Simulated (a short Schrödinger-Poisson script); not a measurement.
From a short Schrödinger-Poisson script (our own, NumPy): 1D Poisson equation in equilibrium, electrons quantum, Hartree plus LDA exchange-correlation (BenDaniel-Duke, 40 states a valley, the channel's in-plane mass for all, wave functions free to enter the barrier), parabolic valleys, classical holes, full ionisation, no traps, pinning or gate leakage.

Stack: gated Al0.25Ga0.75N/GaN polarisation-induced gas, at 20 K.

From the gate side: 15 nm Al0.25Ga0.75N; 6000 nm GaN, acceptors 6e14 cm⁻³.

The device is made up for the run: typed textbook-type constants, with dimensions and the other settings drawn at random. Al0.25Ga0.75N: permittivity 9.35, conduction-band edge (eV) 0.336, gap (eV) 3.91, electron mass (mₑ) 0.23, Nv at 300 K (cm⁻³) 4.6e19. GaN: permittivity 9.5, conduction-band edge (eV) 0, gap (eV) 3.43, Nv at 300 K (cm⁻³) 4.6e19.

Channel valleys (confinement mass, in-plane density-of-states mass, number): Γ 0.2, 0.2, 1. At the gate the conduction-band edge of layer 1 lies 1.17 eV − eVg above the Fermi level of the channel; the field vanishes at the back. Sheet of polarisation charge: +1.2e13 e/cm² at 15 nm from the gate. The barrier under the gate holds no holes. Gaps are held at their typed values at every temperature. Mesh 0.08 nm at interfaces.

Q: Give the centroid of the channel electrons at Vg = 0.5 V (nm); the sheet density of all electrons at Vg = 0.5 V (cm⁻²); the capacitance at Vg = 0.5 V (μF/cm²).

A: centroid of the channel electrons at Vg = 0.5 V (nm): 1.63; sheet density of all electrons at Vg = 0.5 V (cm⁻²): 9.75e12; capacitance at Vg = 0.5 V (μF/cm²): 0.527.
